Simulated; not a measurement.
We consider antifluorite Na2O, described by PBE-D3(BJ) (plane waves, PAW).

Settings: plane-wave cutoff 520 eV, 10×10×10 k mesh, Fermi–Dirac smearing 0.01 eV, scalar-relativistic PAW data made under PBE.

Response to compression and expansion:

```csv
V (Å³/atom),P (GPa),direct gap at Γ (eV),smallest gap on the k mesh (eV)
12.944,3.63,2.375,2.365
13.219,2.29,2.285,2.276
13.494,1.08,2.199,2.191
13.770,0.00,2.117,2.109
14.045,-0.97,2.038,2.031
14.321,-1.85,1.963,1.957
14.596,-2.64,1.890,1.885
```

A straight line through the gaps at Γ against ln V gives a volume deformation potential dE_g(Γ)/d ln V of -4.0 eV: the gap at Γ widens under compression.

The program is a first-principles code.
